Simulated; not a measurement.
# Thickness series in hypothetical diamond Nb

The reference is Nb in the diamond structure (space group Fd-3m, No. 227; a hypothetical phase, not in the database extracts checked).

```yaml
crystal:
  lattice:
    - [0.00000, 2.90291, 2.90291]
    - [2.90291, 0.00000, 2.90291]
    - [2.90291, 2.90291, 0.00000]
  atoms:
    - { symbol: Nb, position: [0.25000, 0.25000, 0.25000] }
    - { symbol: Nb, position: [0.00000, 0.00000, 0.00000] }
```

Cartesian axes are those of the cell as printed.

Free-standing slabs (2 atom(s) a layer) normal to [110] with 15 Å of vacuum; in-plane cell held at bulk, atoms relaxed from the diamond cut within its symmetry. From 3 layers up the atoms rearrange strongly and the slabs no longer have the diamond structure, so the thickness does not grow steadily with the number of layers.

All numbers come from PBEsol (PAW, scalar-relativistic without spin-orbit coupling).

Notes on the quantities. layer's space group: with vacuum.

```json
[
 {"case": "base", "shortest interatomic distance": "2.514 Å", "thickness between the outermost nuclei": "–", "layer's space group": "–"},
 {"case": "1 layer", "shortest interatomic distance": "2.302 Å", "thickness between the outermost nuclei": "–", "layer's space group": "Pmma (No. 51)"},
 {"case": "2 layers", "shortest interatomic distance": "2.132 Å", "thickness between the outermost nuclei": "1.94 Å", "layer's space group": "Pmna (No. 53)"},
 {"case": "3 layers", "shortest interatomic distance": "2.577 Å", "thickness between the outermost nuclei": "2.78 Å", "layer's space group": "Pmma (No. 51)"},
 {"case": "4 layers", "shortest interatomic distance": "2.280 Å", "thickness between the outermost nuclei": "7.01 Å", "layer's space group": "Pmna (No. 53)"},
 {"case": "5 layers", "shortest interatomic distance": "2.292 Å", "thickness between the outermost nuclei": "6.74 Å", "layer's space group": "Pmma (No. 51)"},
 {"case": "6 layers", "shortest interatomic distance": "2.525 Å", "thickness between the outermost nuclei": "7.22 Å", "layer's space group": "Pmna (No. 53)"}
]
```

Stability against distortions was not tested. All final runs are without spin polarisation. Magnetic states of the thin slabs are therefore not ruled out.
